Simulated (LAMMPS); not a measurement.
Film growth with the substrate temperature varied; first case: 160 Cd and 160 Te atoms arriving one at a time, 3 ps apart with 0.2 eV each, on 1064 Å² of the (001) face of CdTe (zinc blende) held at 270 K.

Model: classical MD, pair style sw, file CdTe.sw (LAMMPS).

```json
[
 {"T (K)": "270", "crystalline share": "0.38", "film": "partly crystalline", "roughness": "1.8 Å", "height": "11 Å", "below the old surface": "1 of 319"},
 {"T (K)": "470", "crystalline share": "0.59", "film": "partly crystalline", "roughness": "1.9 Å", "height": "11 Å", "below the old surface": "7 of 319"},
 {"T (K)": "680", "crystalline share": "0.98", "film": "crystalline", "roughness": "1.4 Å", "height": "10 Å", "below the old surface": "4 of 317"},
 {"T (K)": "880", "crystalline share": "0.98", "film": "crystalline", "roughness": "2.0 Å", "height": "10 Å", "below the old surface": "9 of 318"}
]
```

Caution: growth rates of MD are many orders above those of real deposition.

Caution: the face is polar, and the species on top of the substrate isn't recorded for every run. The substrate at 880 K has one Te layer fewer than the others, so its top may be of another species, and its row may differ by more than temperature.
